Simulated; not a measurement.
# Phonons of ZrO₂ in the fluorite structure at temperature

Method: the stochastic self-consistent harmonic approximation in a 2×2×2 supercell, LDA functional, plane-wave PAW. Another polymorph of this substance is known too; which is more stable was not tested here. The cell is fixed at its relaxed static size. Melting and transitions to other phases are not modelled. Frequencies in cm⁻¹ at q = (0.00, 0.00, 0.50) (fractions of the primitive reciprocal vectors), each column in ascending order, rows equal in every column written once; i marks an imaginary mode. The auxiliary (Gaussian) frequencies are positive by construction; the free-energy Hessian decides stability.

```
harmonic  Gaussian 1000 K  Hessian 1000 K  Gaussian 2000 K  Hessian 2000 K  Gaussian 2800 K  Hessian 2800 K
--------  ---------------  --------------  ---------------  --------------  ---------------  --------------
127                   148             139              154             141              156             143
268                   305             285              318             288              328             292
409                   446             410              463             409              475             409
516                   517             485              525             476              529             472
516                   522             485              527             476              531             472
516                   522             498              527             495              531             491
594                   607             557              620             553              623             545
```

```
Quantity                                                                                              Result
--------------------------------------------------------------------  --------------------------------------
pressure at 1000 K in this cell                                                              8.22 ± 0.14 GPa
pressure at 2000 K in this cell                                                             13.72 ± 0.25 GPa
pressure at 2800 K in this cell                                                             17.94 ± 0.26 GPa
pressure near 1000 K by path-integral sampling of the fitted surface  10.33 GPa (marked doubtful by the run)
pressure near 2000 K by path-integral sampling of the fitted surface  17.32 GPa (marked doubtful by the run)
pressure near 2800 K by path-integral sampling of the fitted surface  22.66 GPa (marked doubtful by the run)
static pressure                                                                                    -0.01 GPa
```

Over all wave vectors of the supercell the softest harmonic mode is 191i cm⁻¹ at q = (0.00, 0.50, 0.50); the softest of the Hessian is 54i cm⁻¹ at q = (0.00, 0.50, 0.50) at 1000 K (error 5; the run's verdict: unstable), 34i cm⁻¹ at q = (0.00, 0.50, 0.50) at 2000 K (error 47; the run's verdict: undecided), 30 cm⁻¹ at q = (0.00, 0.50, 0.50) at 2800 K (error 64; the run's verdict: undecided).
